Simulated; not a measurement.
Given:

End structure of the (100) surface of silicon (in the relaxation like top atoms buckled by 0.5 Å), 2x1 dimers with NH2 on every atom (bottom of the slab: dihydride, held):

```
CELL_PARAMETERS angstrom
      7.73575     0.00000     0.00000
      0.00000     3.86787     0.00000
      0.00000     0.00000    29.00000
ATOMIC_POSITIONS crystal
  Si 0.25000 0.00000 0.31426
  Si 0.75000 0.00000 0.31426
  Si 0.25000 0.50000 0.36142
  Si 0.75000 0.50000 0.36142
  Si 0.99792 0.50000 0.40844
  Si 0.50208 0.50000 0.40844
  Si 0.99519 0.00000 0.45552
  Si 0.50481 0.00000 0.45552
  Si 0.25000 0.00000 0.49962
  Si 0.75000 0.00000 0.50553
  Si 0.25000 0.50000 0.54550
  Si 0.75000 0.50000 0.55389
  Si 0.01338 0.50000 0.59715
  Si 0.48662 0.50000 0.59715
  Si 0.09332 0.00000 0.63996
  Si 0.40668 0.00000 0.63996
  H  0.39698 0.00000 0.28159
  H  0.10302 0.00000 0.28159
  H  0.89698 0.00000 0.28159
  H  0.60302 0.00000 0.28159
  N  0.02419 0.00000 0.69724
  H  0.10456 0.00000 0.72474
  H  0.89839 0.00000 0.70679
  N  0.47581 0.00000 0.69724
  H  0.60161 0.00000 0.70679
  H  0.39544 0.00000 0.72474
```

Set-up: 26 atoms, 12.7 Å thick at the start with caps and adatoms (thin: gaps and levels are the slab's own); mesh 2x4x1; 0.025 eV smearing; dipole correction on; single point; on the structure that PBE left under its start's symmetry; no spin, no spin-orbit, no U. It is one candidate, not shown to be the stable structure of the face.

Question: What is the computed gap of the slab on its k-mesh (HSE06, at the PBE geometry)?

Answer: 1.48 eV

Question: Predict the highest filled level below the top vacuum level from HSE06, at the PBE geometry.

Answer: 3.35 eV
